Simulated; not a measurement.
BP under load (space group R3m), PBE with spin-orbit coupling, rigid bands. Condition of this run: biaxial stress in (111) of -4 GPa (compression positive) (the target of the relaxation). Band gap 1.18 eV, N_c = 4.27e19 cm⁻³ and N_v = 9.75e18 cm⁻³ at 300 K, conductivity masses of 0.336 mₑ (electrons) and 0.369 mₑ (holes), both averaged over directions. The holes are strongly anisotropic: much lighter along [111] than in the (111) plane. Take k_BT = 0.02585 eV.

**Question.** What built-in voltage has an abrupt junction with N_A = 1e17 and N_D = 1e18 cm⁻³, all dopants ionised?

**Answer.** V_bi = E_g/e − (k_BT/e) ln(N_c N_v/(N_A N_D)) = 1.18 − 0.02585 × 8.33 = 0.96 V, for the computed gap.

**Question.** What thermal injection velocity √(2k_BT/πm) do the averaged masses give for a ballistic channel?

**Answer.** 9.28e6 cm/s for electrons and 8.86e6 cm/s for holes, a ratio of √(m_h/m_e) = 1.05, for dilute carriers. For a channel in the (111) plane the holes are heavier than this average, and so slower.

**Question.** A film of it is 8 nm thick. Estimate the confinement energies in an infinite well from the averaged masses.

**Answer.** ħ²π²/(2m t²) = 0.376 eV·nm²/(m/mₑ × t²) gives 17.5 meV for electrons and 15.9 meV for holes, so the gap would widen to about 1.21 eV. Finite barriers and nonparabolic bands lower this, and with several valleys or bands the heaviest mass along the normal sets the lowest level, not this average. In a film with its normal along [111], the light hole mass in that direction raises the holes' confinement energy above this estimate.

Rigid bands with the computed gap; masses take one relaxation time for all states. Geometry: cell and atoms relaxed with PBEsol.
